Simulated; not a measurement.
## PbI₂ (P3m1, No. 156, 15 atoms in the cell; start mp-567199)

Level of theory: PBE-D4 (PAW).

Numerical settings: plane-wave cutoff 500 eV, 12×12×2 k mesh (along the axes of the cell as run), gaussian smearing 0.02 eV, scalar-relativistic PAW data made under PBE.

Cell (relaxed at this level):

```
PbI2
1.0
    4.54898     0.00000     0.00000
   -2.27449     3.93953     0.00000
    0.00000     0.00000    34.89881
Pb I
5 10
Cartesian
  0.00000   0.00000  29.76810
  0.00000   2.62635  15.80407
  0.00000   2.62635  22.77509
  0.00000   2.62635   8.83439
  0.00000   2.62635   1.86341
  2.27449   1.31318   3.75793
  2.27449   1.31318  24.66946
  0.00000   0.00000   6.94068
  0.00000   2.62635  27.87385
  2.27449   1.31318  17.69784
  0.00000   0.00000  -0.03023
  2.27449   1.31318  10.72816
  2.27449   1.31318  31.66316
  0.00000   0.00000  13.91034
  0.00000   0.00000  20.88078
```

For PbI₂ (P3m1, No. 156, 15 atoms in the cell; start mp-567199), the band gap comes out as 2.18 eV (on the SCF k mesh).

Note: the relaxation could not lower the start's symmetry, so the cell can be a saddle point above a distorted one.

Spin–orbit coupling is not included; with these elements it can move the gap by several tenths of an eV or more.

Computed values are for the static lattice.

The result took about 30 core-minutes (a rough figure).

A start named mp-… is a Materials Project structure, which need not be a measured phase.
